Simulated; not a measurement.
## Pressure series in CaTiO3

The parent structure is CaTiO₃ (space group I4/mcm, No. 140; a = 5.339 Å, c = 7.755 Å). This is the tetragonal high-temperature phase, held here in static calculations; at room temperature CaTiO₃ is orthorhombic (Pnma).

Cell and atoms are relaxed at each pressure.

The values are results of PBEsol (plane waves to 420 eV, PAW, scalar-relativistic without spin-orbit coupling), not measurements.

```
P (GPa)  V (Å³/atom)
-------  -----------
-1.99         11.177
-1.00         11.113
0.29          11.035
0.70          11.010
1.51          10.963
2.99          10.878
5.00          10.769
7.50          10.640
```

A third-order Birch–Murnaghan fit to these points gives V₀ = 11.05 Å³/atom, B₀ = 182 GPa and B₀′ = 4.1. At pressure 7.5 GPa the volume is 96.3 % of V₀.

Load acts through the strain it causes; cell and atoms are relaxed under it. No phonon test of stability was made. Competing high-pressure phases were not computed. All final runs are without spin polarisation.

The program is a quantum-chemistry and plane-wave code.
